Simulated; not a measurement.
# A computed series for BN: thickness series

The parent structure is BN in the wurtzite structure (space group P6_3mc, No. 186).

```
BN
1.0
    2.55453     0.00000     0.00000
   -1.27726     2.21229     0.00000
    0.00000     0.00000     4.22457
B N
2 2
Cartesian
  1.27726   0.73743   4.22419
  0.00000   1.47486   2.11191
  1.27726   0.73743   2.64158
  0.00000   1.47486   0.52929
```

Cartesian axes are those of the cell as printed.

Free-standing slabs (4 atom(s) a layer) normal to the y axis with 15 Å of vacuum; in-plane cell held at bulk.

Method: PBE, no SOC.

| case | gap character | band gap | shortest interatomic distance |
|---|---|---|---|
| base | – | 5.23 eV | 2.961 bohr |
| 1 layer | indirect, Γ–X (62 % along) → Γ | 4.65 eV | 2.690 bohr |
| 2 layers | indirect, k = (0.308, 0, 0) in the run's primitive reciprocal basis → Γ | 4.50 eV | 2.690 bohr |
| 3 layers | indirect, Γ → U | 3.64 eV | 2.642 bohr |
| 4 layers | indirect, Γ → X–U (83 % along) | 3.76 eV | 2.634 bohr |

Stability against distortions was not tested. Labels are those of the standard path for the cell's own space group.
